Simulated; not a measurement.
Surface energy of the (10-10) surface of bulk 2H MoTe2 in its 1x1 cell (cut with top plane Mo + 2 Te, bottom plane Mo + 2 Te), outermost plane spacing 1.01 Å in the ideal cut, worked from total energies, which count from the potentials' own zero.

The numbers are results of PBE with D3(BJ) dispersion (plane waves to 420 eV, PAW), not measurements.

Model: 30-atom slab, Mo10Te20, 13.1 Å thick at the start, 7x2x1 mesh, Fermi-Dirac 0.025 eV, dipole correction, all atoms relaxed; symmetry of the start imposed; no spin (no spin-polarised run to compare, though such a face may carry moments), no spin-orbit, no U. The slab shows no gap on its mesh.

```tsv
quantity	value
slab, Mo10Te20	-189175.0519 eV
bulk cell, Mo2Te4, on the slab's in-plane mesh	-37836.6370 eV
area of one face	47.886 Å²
```

What surface energy follows, as the mean over the slab's two faces?

the slab holds N = 5 bulk cells, so E(slab) − N·E(bulk) = 8.133 eV. Divided by 2A = 95.77 Å² this is 84.9 meV/Å², and with 1 eV/Å² = 16.02 J/m², γ = 1.36 J/m².
